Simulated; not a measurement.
Consider a (110) superlattice of 2 layers of Si and 8 of AlP (both in the zinc blende type), in-plane lattice that of Si; the cell holds Si4Al8P8.

Computed with PBE (plane waves to 420 eV, PAW). No spin–orbit coupling; PBE gaps are too small against experiment. Its k-point mesh 6×5×2, Fermi–Dirac width 0.01 eV.

Problem. Predict its period and gap.

Solution. The period is 19.55 Å. The in-plane lattice vector is 3.869 Å, the strain of bulk AlP held on this lattice, in plane and along the normal comes out as -0.66 and -0.74 %, then +0.45 % and the PBE gap of the superlattice over the mesh and listed points off it is 0.97 eV.
